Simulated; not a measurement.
Response to strain in Ca

Start from Ca in the fcc (Cu type) structure (space group Fm-3m, No. 225; relaxed with 0.1 eV smearing).

```
CELL_PARAMETERS angstrom
      0.00000     2.72790     2.72790
      2.72790     0.00000     2.72790
      2.72790     2.72790     0.00000
ATOMIC_POSITIONS crystal
  Ca 0.00000 0.00000 0.00000
```

Cartesian axes are those of the cell as printed.

Strains are applied to the cell and any free atomic positions relax; under biaxial strain the out-of-plane vector relaxes too.

The values are results of PBEsol (PAW, scalar-relativistic without spin-orbit coupling), not measurements.

Notes on the quantities. energy relative to the base: free energy F.

```tsv
change	energy relative to the base	out-of-plane strain	shortest interatomic distance
base	0 meV/atom	–	3.858 Å
biaxial strain −2.08 %, plane normal [111], relaxed out of plane	+5.2 meV/atom	+0.72 %	3.778 Å
biaxial strain −1.67 %, plane normal [111], relaxed out of plane	+3.3 meV/atom	+0.59 %	3.793 Å
biaxial strain −1.25 %, plane normal [111], relaxed out of plane	+1.8 meV/atom	+0.46 %	3.810 Å
biaxial strain −0.83 %, plane normal [111], relaxed out of plane	+0.8 meV/atom	+0.31 %	3.826 Å
biaxial strain −0.42 %, plane normal [111], relaxed out of plane	+0.2 meV/atom	+0.19 %	3.842 Å
biaxial strain +0.42 %, plane normal [111], relaxed out of plane	+0.2 meV/atom	-0.14 %	3.860 Å
biaxial strain +0.83 %, plane normal [111], relaxed out of plane	+0.7 meV/atom	-0.30 %	3.861 Å
biaxial strain +1.25 %, plane normal [111], relaxed out of plane	+1.7 meV/atom	-0.46 %	3.862 Å
biaxial strain +2.08 %, plane normal [111], relaxed out of plane	+4.6 meV/atom	-0.79 %	3.864 Å
```

No phonon test of stability was made.
